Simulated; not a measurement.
## SnSe2 with two functionals, tensor shear ε_yz = +1.84 %

Take SnSe2 in the CdI2 type structure (space group P-3m1, No. 164; a = 3.840 Å, c = 6.006 Å; layered, stacked along the Cartesian z axis) as the base. Axes: x lies along a and z along c of the hexagonal cell.

(Cell as relaxed with PBE-D3(BJ).)

Levels (PAW): PBE-D3(BJ) (420 eV, scalar-relativistic without spin-orbit coupling); r2SCAN+rVV10 (500 eV, no spin-orbit coupling).

Each level relaxes its own structure.

```json
[
 {"base": "volume per atom", "PBE-D3(BJ)": "25.57 Å³", "r2SCAN+rVV10": "26.33 Å³"},
 {"base": "lattice parameter a", "PBE-D3(BJ)": "384.0 pm", "r2SCAN+rVV10": "382.6 pm"},
 {"base": "band gap", "PBE-D3(BJ)": "0.36 eV", "r2SCAN+rVV10": "0.94 eV"}
]
```

The change: tensor shear ε_yz = +1.84 % (engineering shear γ = 0.0368), atoms relaxed at fixed cell.

| quantity | PBE-D3(BJ) | r2SCAN+rVV10 |
|---|---|---|
| shortest interatomic distance | 272.4 pm | 270.9 pm |
| shift of the gap caused by the change | -0.04 eV | -0.03 eV |
| band gap | 0.32 eV | 0.91 eV |

PBE-D3(BJ)'s shortest interatomic distance lies 1.5 pm above r2SCAN+rVV10's (0.6 %); PBE-D3(BJ)'s band gap lies 0.59 eV below r2SCAN+rVV10's. Neither level is exact; r2SCAN+rVV10 is the comparison here, not a measurement.

The cells carry an imposed strain or load. Stability against distortions was not tested.
